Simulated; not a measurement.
Consider NiO in the rock salt structure (space group Fm-3m, No. 225; a = 4.215 Å; ferromagnetic; relaxed with 0.1 eV smearing). Axes: x, y, z lie along the cube axes.

All numbers come from Kohn–Sham DFT with the PBE functional, run with PAW and 420 eV plane waves, scalar-relativistic without spin-orbit coupling, earlier PAW set.

Now apply this change: biaxial strain −0.98 %, plane normal [111], relaxed out of plane (Cartesian); in-plane vectors clamped, the third vector and the atoms free.

Q: What happens to the in-plane stress?

A: The mean in-plane stress (compression positive) amounts to +2.3 GPa.

Q: Predict the new energy relative to the base.

A: The energy grows by 1.3 meV/atom.

Q: What does the calculation give for the out-of-plane strain after the change?

A: The out-of-plane strain is +1.05 %.

No phonon test of stability was made. No Hubbard U is applied and the magnetic state is the run's own (NiO ferromagnetic); other magnetic orders, which need larger cells, were not tried and can change the gap. In its common phase, real NiO is an antiferromagnetic insulator at low temperature.
